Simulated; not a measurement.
The reference is PtS₂ in the CdI2 type structure (space group P-3m1, No. 164; a = 3.560 Å, c = 4.382 Å; layered; relaxed with 0.1 eV smearing).

Structures relaxed with PBEsol-D3(BJ) (plane waves to 420 eV, PAW, no SOC).

Base:

Simulated powder pattern, Co Kα, λ = 1.79026 Å (kinematic, ideal powder, no thermal factors, no anomalous dispersion; the 14 strongest lines at most, above 2 %, up to 2θ = 90°):

```json
[
 {"2θ (°)": "23.57", "I/Imax (%)": "55", "hkl": "(001)"},
 {"2θ (°)": "33.76", "I/Imax (%)": "52", "hkl": "(100)"},
 {"2θ (°)": "41.59", "I/Imax (%)": "100", "hkl": "(011)"},
 {"2θ (°)": "48.22", "I/Imax (%)": "4.6", "hkl": "(002)"},
 {"2θ (°)": "60.16", "I/Imax (%)": "42", "hkl": "(102)"},
 {"2θ (°)": "60.39", "I/Imax (%)": "27", "hkl": "(110)"},
 {"2θ (°)": "65.75", "I/Imax (%)": "22", "hkl": "(111)"},
 {"2θ (°)": "71.01", "I/Imax (%)": "7.1", "hkl": "(200)"},
 {"2θ (°)": "75.58", "I/Imax (%)": "3.5", "hkl": "(003)"},
 {"2θ (°)": "75.99", "I/Imax (%)": "18", "hkl": "(201)"},
 {"2θ (°)": "80.77", "I/Imax (%)": "7.2", "hkl": "(112)"},
 {"2θ (°)": "85.39", "I/Imax (%)": "12", "hkl": "(103)"}
]
```

Modification: every lattice vector is stretched by 0.50 %; the atoms relax in the strained cell.

After the change:

Simulated powder pattern, Co Kα, λ = 1.79026 Å (kinematic, ideal powder, no thermal factors, no anomalous dispersion; the 14 strongest lines at most, above 2 %, up to 2θ = 90°):

```
2θ (°)  d (Å)  I/Imax (%)    hkl
------  -----  ----------  -----
23.45   4.404          56  (001)
33.59   3.098          52  (100)
41.37   2.534         100  (011)
47.97   2.202         4.6  (002)
59.83   1.795          42  (102)
60.06   1.789          27  (110)
65.39   1.657          23  (111)
70.60   1.549         7.1  (200)
75.14   1.468         3.4  (003)
75.55   1.461          18  (201)
80.29   1.388         7.2  (112)
84.86   1.327          12  (103)
89.90   1.267          15  (022)
```

The indices refer to the base's conventional cell; one index is shown for lines that coincide.

Whether these cells are dynamically stable was not tested. All final runs are without spin polarisation.

The program is a quantum-chemistry and plane-wave code.
